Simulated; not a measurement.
Electronic density of states of amorphous In24O37Ag2, density 6.59 g/cm³, on a 2×2×2 Γ-centred mesh with a Gaussian width of 0.1 eV; energies count from the Fermi level. Cell and mesh are small, so fine structure isn't converged. The empty stretch between about -0.8 and -0.4 eV is no true gap: a band crosses it between the zone centre and the other mesh points, and a denser mesh would put states there. Level of theory: PBE, scalar-relativistic without spin-orbit coupling (plane waves to 420 eV, PAW). Sampling: a 2×2×2 Γ-centred mesh; Fermi-Dirac width 0.02 eV; no spin polarisation. At PBE the levels at the filled edge of the gap are localised (band-tail or defect states), and the nearest spread-out levels lie 0.7 eV apart at the zone centre. The levels at the Fermi energy are partly filled. A closed spacing in one fast-quenched cell at PBE doesn't show the material to be a metal.

The cell was made by melting and quenching with the CHGNet potential and then relaxed with DFT. O atoms were pushed apart under 1.9 Å during the dynamics, to hinder bonds among them. The hot cell started wider than the set density and was brought back towards it in steps. It is the lowest in DFT energy of 2 quenches. It is a model cell: composition and starting density were chosen by hand, and all elements were melted together. No dispersion term was used. Its density started from a set value of 6.59 and ended at 6.59 g/cm³. The simulated quench (nominally 280 K/ps over its main leg) is rapid and tends to freeze in more defects than a deposited or slowly cooled glass has. Values belong to this one cell and scatter from quench to quench. The volume was held where the preparation left it and the shape relaxed, at a PBE pressure of -0.8 GPa (tension). Stress components on the final sampling reach 0.9 GPa. On a 2×2×2 Γ-centred mesh force components of up to 1.03 eV/Å stay, since the relaxation ran on the zone centre alone.

```csv
E - EF (eV),states/(eV atom)
-12.00,0.00
-11.90,0.00
-11.80,0.00
-11.70,0.00
-11.60,0.00
-11.50,0.00
-11.40,0.00
-11.30,0.00
-11.20,0.00
-11.10,0.00
-11.00,0.00
-10.90,0.00
-10.80,0.00
-10.70,0.00
-10.60,0.00
-10.50,0.00
-10.40,0.00
-10.30,0.00
-10.20,0.00
-10.10,0.00
-10.00,0.00
-9.90,0.00
-9.80,0.00
-9.70,0.00
-9.60,0.00
-9.50,0.00
-9.40,0.00
-9.30,0.00
-9.20,0.00
-9.10,0.00
-9.00,0.00
-8.90,0.00
-8.80,0.00
-8.70,0.00
-8.60,0.00
-8.50,0.00
-8.40,0.00
-8.30,0.00
-8.20,0.00
-8.10,0.00
-8.00,0.00
-7.90,0.00
-7.80,0.00
-7.70,0.00
-7.60,0.00
-7.50,0.00
-7.40,0.00
-7.30,0.04
-7.20,0.18
-7.10,0.37
-7.00,0.45
-6.90,0.41
-6.80,0.41
-6.70,0.45
-6.60,0.49
-6.50,0.48
-6.40,0.49
-6.30,0.52
-6.20,0.49
-6.10,0.40
-6.00,0.35
-5.90,0.37
-5.80,0.38
-5.70,0.31
-5.60,0.23
-5.50,0.27
-5.40,0.42
-5.30,0.53
-5.20,0.59
-5.10,0.60
-5.00,0.58
-4.90,0.63
-4.80,0.69
-4.70,0.68
-4.60,0.64
-4.50,0.64
-4.40,0.70
-4.30,0.72
-4.20,0.72
-4.10,0.72
-4.00,0.75
-3.90,0.82
-3.80,0.85
-3.70,0.88
-3.60,0.85
-3.50,0.83
-3.40,0.81
-3.30,0.86
-3.20,0.94
-3.10,1.00
-3.00,0.98
-2.90,0.92
-2.80,0.93
-2.70,1.02
-2.60,1.09
-2.50,0.99
-2.40,0.98
-2.30,1.04
-2.20,0.98
-2.10,0.89
-2.00,0.86
-1.90,0.78
-1.80,0.52
-1.70,0.37
-1.60,0.40
-1.50,0.33
-1.40,0.18
-1.30,0.04
-1.20,0.07
-1.10,0.16
-1.00,0.08
-0.90,0.01
-0.80,0.00
-0.70,0.00
-0.60,0.00
-0.50,0.00
-0.40,0.00
-0.30,0.02
-0.20,0.07
-0.10,0.11
0.00,0.15
0.10,0.10
0.20,0.06
0.30,0.05
0.40,0.05
0.50,0.06
0.60,0.07
0.70,0.07
0.80,0.08
0.90,0.09
1.00,0.09
1.10,0.07
1.20,0.04
1.30,0.03
1.40,0.04
1.50,0.11
1.60,0.11
1.70,0.13
1.80,0.22
1.90,0.21
2.00,0.17
2.10,0.16
2.20,0.20
2.30,0.24
2.40,0.24
2.50,0.19
2.60,0.14
2.70,0.20
2.80,0.33
2.90,0.39
3.00,0.32
3.10,0.34
3.20,0.36
3.30,0.27
3.40,0.27
3.50,0.29
3.60,0.35
3.70,0.38
3.80,0.31
3.90,0.28
4.00,0.25
4.10,0.25
4.20,0.25
4.30,0.17
4.40,0.19
4.50,0.25
4.60,0.25
4.70,0.26
4.80,0.29
4.90,0.28
5.00,0.29
5.10,0.37
5.20,0.39
5.30,0.31
5.40,0.30
5.50,0.33
5.60,0.33
5.70,0.38
5.80,0.35
5.90,0.29
6.00,0.24
6.10,0.29
6.20,0.30
6.30,0.31
```
